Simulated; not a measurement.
A self-consistent single point of ZnSe (R3m, 2 atoms in the cell) with the unnamed code.

Level of theory: LDA (PW92), default PAW files made with PBE (plane waves; the unnamed code).

The change in words: lattice scaled by 0.98; kpoints.mp_grid.grid: 8 8 8 → 20 20 20. Reference geometry:
```yaml
crystal:
  lattice:
    - [0.00000, 2.82083, 2.82083]
    - [2.82083, 0.00000, 2.82083]
    - [2.82083, 2.82083, 0.00000]
  atoms:
    - { symbol: Zn, position: [0.00512, 0.00512, 0.00512] }
    - { symbol: Se, position: [0.25000, 0.25000, 0.25000] }
```

Reference input (self-consistent single point, DFT, LDA (PW92), plane waves, default PAW files made with PBE): basis.ecutwfc = 420 eV; kpoints.mp_grid.grid = 8 8 8; hamiltonian.xc = lda; hamiltonian.pseudopotentials = {kind: paw} (the program's default PAW files); scf.occupations.method = fermi_dirac; scf.occupations.width = 0.01 eV. This run's input differs from it in these lines:

Unnamed-code input:
```diff
@@ -2,8 +2,8 @@
   lattice:
-    - [0.000000, 2.820825, 2.820825]
-    - [2.820825, 0.000000, 2.820825]
-    - [2.820825, 2.820825, 0.000000]
+    - [0.000000, 2.764408, 2.764408]
+    - [2.764408, 0.000000, 2.764408]
+    - [2.764408, 2.764408, 0.000000]
   atoms:
-    - { symbol: Zn, position_ang: [0.028868, 0.028868, 0.028868] }
-    - { symbol: Se, position_ang: [1.410413, 1.410413, 1.410413] }
+    - { symbol: Zn, position_ang: [0.028291, 0.028291, 0.028291] }
+    - { symbol: Se, position_ang: [1.382204, 1.382204, 1.382204] }
 basis:
@@ -11,3 +11,3 @@
 kpoints:
-  mp_grid: { grid: [8, 8, 8] }
+  mp_grid: { grid: [20, 20, 20] }
 hamiltonian:
```

Output (repeated stretches shortened):

```
SCF iter   1: F=—  HF=-8630.840664 eV  |F-HF|=—  |Δ(HF+E_count)|=         —  Δρ=5.40e-3  dr2=6.69e-3  ethr=1.77e-3  ⟨swp⟩=6.0  Hψ=75811  notcnv=0
all-band conjugate gradients solve this SCF's bands
preconditioner: auto → none
SCF iter   2: F=—  HF=-8630.838584 eV  |F-HF|=—  |Δ(HF+E_count)|=   2.08e-3  Δρ=2.03e-3  dr2=8.60e-4  ethr=2.39e-5  ⟨swp⟩=2.1  Hψ=29788  notcnv=0
SCF iter   3: F=—  HF=-8630.838471 eV  |F-HF|=—  |Δ(HF+E_count)|=   1.13e-4  Δρ=1.48e-3  dr2=4.02e-4  ethr=3.07e-6  ⟨swp⟩=2.0  Hψ=23455  notcnv=0
SCF iter   4: F=—  HF=-8630.838363 eV  |F-HF|=—  |Δ(HF+E_count)|=   1.08e-4  Δρ=2.50e-4  dr2=2.02e-5  ethr=1.44e-6  ⟨swp⟩=2.0  Hψ=23430  notcnv=0
SCF iter   5: F=—  HF=-8630.838355 eV  |F-HF|=—  |Δ(HF+E_count)|=   7.98e-6  Δρ=2.07e-5  dr2=1.86e-7  ethr=7.20e-8  ⟨swp⟩=2.0  Hψ=20374  notcnv=0
SCF iter   6: F=-8630.838355 eV  HF=-8630.838355 eV  |F-HF|=2.87e-8  |Δ(HF+E_count)|=   5.21e-8  Δρ=4.85e-6  dr2=5.89e-9  ethr=3.57e-10  ⟨swp⟩=6.0  Hψ=66299  notcnv=0
SCF 1 converged in 6 iterations: F = -8630.838355 eV  dr2 = 5.89e-9
Free energy (F): -8630.838355 eV
Internal energy: -8630.838355 eV  (E = F + TS)
E sigma→0 (E₀):  -8630.838355 eV
Fermi energy:    8.205888 eV
--- Forces (eV/Å), atoms counted from 1 ---
  atom   1  Zn    -0.21050155    -0.21050155    -0.21050155
  atom   2  Se     0.21050018     0.21050018     0.21050018
--- Stress (GPa, compression-positive) ---
        1.657711       0.835188       0.835188
        0.835188       1.657711       0.835188
        0.835188       0.835188       1.657711
  P = ⅓ Tr σ = 1.6577 GPa (16.577 kbar)
  The stress holds the Pulay correction. Without it, at fixed plane waves, as pw.x and ABINIT print it: P = 1.6053 GPa
```

The run converged in 6 iterations. Against the reference run the free energy goes down by 5.1 meV/atom, the pressure goes from -2.53 to 1.66 GPa, the largest force goes from 0.303 to 0.365 eV/Å and the gap on the mesh goes from 1.055 to 1.307 eV.

The starting cell has typed, rounded lattice constants, without a prior relaxation at this level. Its lattice was rescaled by up to half a per cent. One atom was moved a little off its site on purpose. For this run, on top of that: lattice scaled by 0.98. The unnamed code's pressure includes its estimate of the finite-basis (Pulay) stress.
